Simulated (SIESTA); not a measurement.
A self-consistent single point of HgI (I4/mmm, 4 atoms in the cell) with SIESTA.

Method: SIESTA 5.4.2 with LDA PW92, numerical atomic orbitals DZP, PseudoDojo LDA standard norm-conserving potentials (rewritten from UPF to PSML).

The change in words: lattice scaled by 0.98. Reference geometry:
```
HgI
1.0
   -2.53522     2.53522     5.88584
    2.53522    -2.53522     5.88584
    2.53522     2.53522    -5.88584
Hg I
2 2
Direct
  0.88844   0.88844   0.00000
  0.11156   0.11156   0.00000
  0.65442   0.65442   0.00000
  0.34558   0.34558   0.00000
```

Reference input (self-consistent single point, DFT, LDA PW92, numerical atomic orbitals DZP, PseudoDojo LDA standard norm-conserving potentials (rewritten from UPF to PSML)): XC.functional = LDA; XC.authors = PW92; potentials = PseudoDojo LDA standard; PAO.BasisSize = DZP; PAO.EnergyShift = 0.01 Ry; MeshCutoff = 300 Ry; kgrid.MonkhorstPack = 5 5 5; OccupationFunction = FD; ElectronicTemperature = 0.02 eV; MaxSCFIterations = 150; SCF.Mixer.Method = Pulay; SCF.Mixer.Weight = 0.25. This run's input differs from it in these lines:

```diff
@@ -12,5 +12,5 @@
 %block LatticeVectors
-    -2.535220000    2.535220000    5.885840000
-     2.535220000   -2.535220000    5.885840000
-     2.535220000    2.535220000   -5.885840000
+    -2.484516000    2.484516000    5.768123000
+     2.484516000   -2.484516000    5.768123000
+     2.484516000    2.484516000   -5.768123000
 %endblock LatticeVectors
```

Log, with long lists cut:

```
        iscf     Eharris(eV)        E_KS(eV)     FreeEng(eV)     dDmax    Ef(eV) dHmax(eV)
   scf:    1    -9680.393672    -9729.543321    -9729.543321  2.633023  0.720987 36.125036
   scf:    2    -9798.667062    -9772.400972    -9772.400972  1.135729 -1.506929 10.127904
   scf:    3    -9776.630107    -9775.005044    -9775.005044  0.345237 -2.571730  2.484246
   scf:    4    -9774.970749    -9775.089504    -9775.089504  0.175379 -2.579013  1.452814
   scf:    5    -9775.204266    -9775.158223    -9775.158223  0.047624 -2.228894  0.360602
   scf:    6    -9775.166299    -9775.164248    -9775.164248  0.023915 -2.106771  0.107946
   scf:    7    -9775.164693    -9775.164493    -9775.164493  0.006024 -2.174887  0.017705
   scf:    8    -9775.164513    -9775.164507    -9775.164507  0.001694 -2.176023  0.016174
   scf:    9    -9775.164519    -9775.164515    -9775.164515  0.000780 -2.181561  0.000478
   scf:   10    -9775.164515    -9775.164515    -9775.164515  0.000021 -2.181751  0.000073
SCF Convergence by DM+H criterion
max |DM_out - DM_in|         :     0.0000209005
max |H_out - H_in|      (eV) :     0.0000733249
SCF cycle converged after 10 iterations

Using DM_out to compute the final energy and forces

siesta: E_KS(eV) =            -9775.1645

siesta: E_KS - E_eggbox =     -9775.1645

siesta: Atomic forces (eV/Ang):
     1   -0.003950   -0.003950    0.314829
     2    0.003950    0.003950   -0.314829
     3    0.000214    0.000214   -0.402629
     4   -0.000214   -0.000214    0.402629
   Tot    0.000000    0.000000   -0.000000
   Max    0.402629
   Res    0.208670    sqrt( Sum f_i^2 / 3N )
   Max    0.402629    constrained

Stress tensor Voigt[x,y,z,yz,xz,xy] (kbar):       66.85       66.85       43.45        0.06        0.06       -0.17
(Free)E + p*V (eV/cell)    -9780.4137
   [... lines left out ...]
siesta: FreeEng =     -9775.164515
   [... lines left out ...]
siesta:     0.041724   -0.000107    0.000040
siesta:    -0.000107    0.041724    0.000040
siesta:     0.000040    0.000040    0.027121

siesta: Cell volume =        142.422334 Ang**3

siesta: Pressure (static):
siesta:                Solid            Molecule  Units
siesta:          -0.00040142         -0.00043678  Ry/Bohr**3
siesta:          -0.03685673         -0.04010312  eV/Ang**3
siesta:         -59.05098394        -64.25227657  kBar
```

The run converged in 10 iterations. Against the reference run the free energy drops by 93.3 meV/atom, the pressure goes from -7.36 to -5.91 GPa, the largest force goes from 0.389 to 0.403 eV/Å and the gap on the mesh goes from 2.070 to 2.199 eV.

The starting cell comes from a database of computed structures (which also holds hypothetical and non-ambient phases and stackings), without a prior relaxation at this level. For this run, on top of that: lattice scaled by 0.98. Spin-orbit coupling is off. Values carry the incompleteness of an atom-centred basis. With a pressure of about -6 GPa the cell is away from its equilibrium volume at this level.
